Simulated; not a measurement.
Cost and result by functional for the adsorption energy of SiH3 on the 1x1 (10-10) surface of wurtzite GaN (cut with top plane Ga + N), one in a 2x1 cell, started at the site 'bridge Ga-Ga-Ga-N-N-N (span 3.3 Å)', in the program (plane waves, PAW). Single points on the PBE structure, on one kind of machine; costs are rough ratios of the slab run's core time (references not counted) to the cheapest single point. r2SCAN's cost holds its higher cutoff (500 against 420 eV). Differences are taken against r2SCAN for comparison alone: no measured value is at hand, so the table doesn't rank accuracy. The points keep PBE's geometry, so the relaxation of a polaron and the settling of charge on one site are left out.

Host crystal: wurtzite GaN, with a band gap (PBE, scalar-relativistic without spin-orbit coupling).

Set-up: 36 atoms, 9.3 Å thick at the start under the adsorbate (thin: gaps and levels are the slab's own); mesh 3x4x1; 0.01 eV smearing; dipole correction on; 16 atoms held, the rest relaxed; no symmetry held; spin-polarised, ending with about 0.5 μB a cell; orders that need a larger cell were not tried, no spin-orbit, no U, no dispersion correction. At the end it is bonded to N. In PBE it is, or lies within 0.03 eV of, the lowest of the starts that converged. These notes are the PBE run's. r2SCAN: The program's check for a lower electronic state was not made. Adsorption energies are against SiH4(g) − ½ H2(g). A negative adsorption energy means that the adsorbate is more stable on the surface than in its reference.

```tsv
functional	relative cost	adsorption energy (eV)	less r2SCAN (eV)
RPBE	1	-0.32	0.34
r2SCAN	1	-0.66	0.00
PBE (the relaxed run's value)	–	-0.57	0.10
```

The values span 0.34 eV, while the single points' costs differ by a factor of roughly 1. Differences are of unrounded values.

The program is a code for electronic structure.
